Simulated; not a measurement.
A 96-atom cell of C on the O site in wurtzite ZnO, charge 0, off equilibrium (a step of a relaxation). Method: PBE, PAW (plane waves to 420 eV). 2×2×2 shifted k-points, spin-polarised from a moment of 2 μB. The relaxation began from the geometry relaxed at the charge before, with small random moves. Other starts of this defect can end lower.

```
96
Lattice="9.838 0.000 0.000 0.000 11.360 0.000 0.000 0.000 10.588" Properties=species:S:1:pos:R:3 pbc="T T T"
Zn    -0.021     1.890     5.208
Zn    -0.108     3.752     2.646
Zn     1.625     0.903     2.583
Zn     1.638     4.737     5.274
C     -0.010     1.917     2.006
O     -0.025     3.802     4.678
O      1.643     0.914     4.605
O      1.581     4.742     2.025
Zn     0.124     1.893    10.599
Zn    -0.001     3.778     7.896
Zn     1.650     0.943     7.872
Zn     1.610     4.726    10.610
O      0.015     1.892     7.259
O      0.002     3.817     9.893
O      1.719     0.919     9.869
O      1.651     4.739     7.285
Zn    -0.003     7.572     5.298
Zn    -0.022     9.485     2.634
Zn     1.623     6.629     2.642
Zn     1.641    10.409     5.271
O     -0.013     7.577     2.006
O     -0.005     9.464     4.642
O      1.638     6.639     4.648
O      1.662    10.332     1.993
Zn    -0.001     7.577    10.588
Zn     0.010     9.464     7.947
Zn     1.641     6.618     7.942
Zn     1.659    10.422    10.541
O      0.001     7.569     7.305
O      0.006     9.476     9.951
O      1.642     6.627     9.947
O      1.644    10.390     7.271
Zn     3.273     1.889     5.262
Zn     3.253     3.778     2.626
Zn     4.914     0.936     2.648
Zn     4.906     4.717     5.290
O      3.284     1.864     1.979
O      3.268     3.786     4.634
O      4.914     0.938     4.652
O      4.884     4.713     2.006
Zn     3.316     1.874    10.579
Zn     3.271     3.777     7.941
Zn     4.926     0.948     7.954
Zn     4.917     4.721    10.586
O      3.300     1.896     7.267
O      3.271     3.782     9.946
O      4.950     0.946     9.948
O      4.918     4.731     7.297
Zn     3.277     7.561     5.298
Zn     3.300     9.431     2.649
Zn     4.919     6.603     2.646
Zn     4.921    10.409     5.299
O      3.282     7.543     2.003
O      3.291     9.457     4.653
O      4.916     6.616     4.657
O      4.918    10.399     2.005
Zn     3.282     7.563    10.586
Zn     3.285     9.460     7.939
Zn     4.919     6.621     7.946
Zn     4.935    10.413    10.587
O      3.280     7.567     7.304
O      3.302     9.454     9.934
O      4.926     6.619     9.952
O      4.929    10.416     7.306
Zn     6.535     1.897     5.316
Zn     6.560     3.754     2.627
Zn     8.209     1.004     2.717
Zn     8.178     4.738     5.295
O      6.539     1.892     1.997
O      6.542     3.784     4.649
O      8.174     0.934     4.732
O      8.132     4.785     1.982
Zn     6.624     1.892    10.583
Zn     6.559     3.786     7.951
Zn     8.223     0.957     7.925
Zn     8.235     4.713    10.578
O      6.563     1.896     7.321
O      6.561     3.781     9.959
O      8.229     0.956     9.923
O      8.188     4.739     7.301
Zn     6.543     7.569     5.309
Zn     6.556     9.475     2.655
Zn     8.185     6.665     2.657
Zn     8.195    10.391     5.314
O      6.535     7.584     2.013
O      6.553     9.461     4.658
O      8.191     6.639     4.658
O      8.176    10.443     2.027
Zn     6.564     7.573    10.594
Zn     6.569     9.472     7.963
Zn     8.198     6.631     7.946
Zn     8.211    10.452    10.626
O      6.553     7.577     7.308
O      6.580     9.475     9.964
O      8.199     6.634     9.948
O      8.204    10.401     7.317
```

Q: Which atoms (counted from 1) feel the largest forces, and how much energy is released by the end of this relaxation?

A: 
| atom | Fx | Fy | Fz | size (eV/Å) |
|---|---|---|---|---|
| Zn2 | 0.01 | 0.66 | 0.36 | 0.75 |
| O14 | 0.12 | -0.50 | 0.15 | 0.54 |
| C5 | 0.08 | -0.38 | -0.26 | 0.46 |
| Zn1 | 0.29 | 0.05 | 0.36 | 0.46 |
| Zn76 | -0.36 | 0.26 | -0.08 | 0.46 |
Relaxation lowers the energy by 0.15 eV.
